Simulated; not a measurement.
Take CaTiO$_{3}$ in the cubic perovskite structure (space group Pm-3m, No. 221; a = 3.852 Å; a model cell) as the base. Axes: x, y, z lie along the cube axes.

Method: r2SCAN/PAW, without spin-orbit coupling.

Base values:

| Item | Result |
|---|---|
| Band gap | 2.33 eV |
| Smallest direct gap | 2.80 eV |

Now apply this change: the cell is stretched by 2.07 % along x with no lateral relaxation; the atoms relax in the strained cell.

**Question.** How does this affect the stress, energy relative to the base, band gap and smallest direct gap?

**Answer.** The stress (xx, yy, zz, yz, xz, xy; compression positive) comes out as (-6.90, -2.09, -2.09, 0.00, 0.00, 0.00) GPa; the energy goes up by 5.3 meV/atom; the band gap drops by 0.09 eV (2.33 eV → 2.24 eV); the smallest direct gap shrinks by 0.05 eV to 2.75 eV.

No phonon test of stability was made. The final runs are not spin-polarised. Many cubic perovskites are stable only at high temperature; tilts and polar distortions were not tested.
